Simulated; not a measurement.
```xyz
40
Lattice="4.2148 0.0000 0.0000 0.0000 5.9557 0.0000 0.0000 0.0000 40.9416" Properties=species:S:1:pos:R:3 pbc="T T T"
Ga     0.0000    -0.0512    -0.0552
As     2.1074     1.3754    -0.0106
Ga     2.1074     2.9101     1.9640
As     0.0000     4.3634     1.9359
Ga     0.0000    -0.0675     3.9404
As     2.1074     1.3881     3.9579
Ga     2.1074     2.9109     5.9541
As     0.0000     4.3668     5.9449
Ga     0.0000    -0.0670     7.9475
As     2.1074     1.3890     7.9517
Ga     2.1074     2.9111     9.9501
As     0.0000     4.3670     9.9501
Ga     0.0000    -0.0670    11.9528
As     2.1074     1.3890    11.9485
Ga     2.1074     2.9109    13.9461
As     0.0000     4.3668    13.9553
Ga     0.0000    -0.0675    15.9599
As     2.1074     1.3881    15.9423
Ga     2.1074     2.9101    17.9362
As     0.0000     4.3634    17.9643
Ga     0.0000    -0.0512    19.9554
As     2.1074     1.3754    19.9109
In     2.1074     3.0614    21.9941
P      0.0000     4.5720    21.9529
In     0.0000     0.1029    24.0781
P      2.1074     1.5940    24.1120
In     2.1074     3.0835    26.2155
P      0.0000     4.5730    26.1953
In     0.0000     0.1038    28.3089
P      2.1074     1.5923    28.3175
In     2.1074     3.0834    30.4209
P      0.0000     4.5721    30.4209
In     0.0000     0.1038    32.5330
P      2.1074     1.5923    32.5244
In     2.1074     3.0835    34.6264
P      0.0000     4.5730    34.6466
In     0.0000     0.1029    36.7637
P      2.1074     1.5940    36.7299
In     2.1074     3.0614    38.8478
P      0.0000     4.5720    38.8890
```

Levels used, each named beside its values: PBE (plane waves to 420 eV, PAW); r2SCAN (plane waves to 500 eV, PAW). Geometries and values that name no level are of the first. Spin–orbit coupling is left out; PBE gaps are too small against experiment. Its k-point mesh 7×5×1, Fermi–Dirac width 0.01 eV.

Problem. This cell holds two materials in layers. Name them, and give its gap.

Solution. A (110) superlattice of 11 layers of GaAs and 9 of InP (both in the zinc blende type), in-plane lattice that of InP; the cell holds Ga11As11In9P9.
- strain of bulk GaAs held on this lattice, in plane and along the normal: +3.74 and +3.66 %, then -1.51 %
- PBE gap of the superlattice over the mesh and listed points off it: under 0.05 eV, a closing that PBE's small gaps can cause
- r2SCAN gap of the superlattice over the mesh and listed points off it: 0.33 eV
